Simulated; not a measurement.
The parent structure is Sc in the hcp (Mg type) structure (space group P6_3/mmc, No. 194; relaxed with 0.1 eV smearing).

```xyz
2
Lattice="3.3179 0.0000 0.0000 -1.6590 2.8734 0.0000 0.0000 0.0000 5.1860" Properties=species:S:1:pos:R:3 pbc="T T T"
Sc     1.6590     0.9578     3.8895
Sc     0.0000     1.9156     1.2965
```

Cartesian axes are those of the cell as printed.

Computed with DFT with PBE, PAW potentials and a 420 eV plane-wave cutoff, no SOC.

Base values:

Shortest interatomic distance: 3.224 Å
Band gap: zero

Now apply this change: a pure shear with ε_xz = ε_zx = 0.0029, atoms relaxed at fixed cell.

What does the calculation give for the stress, shortest interatomic distance, energy relative to the base and band gap after the change?

The stress (xx, yy, zz, yz, xz, xy; compression positive) comes out as (0.0, 0.0, 0.0, 0.0, -0.2, 0.0) GPa; the shortest interatomic distance drops by 0.008 Å to 3.216 Å; the energy hardly moves; the band gap remains zero.

The cells carry an imposed strain or load. Stability against distortions was not tested. The final runs are not spin-polarised.
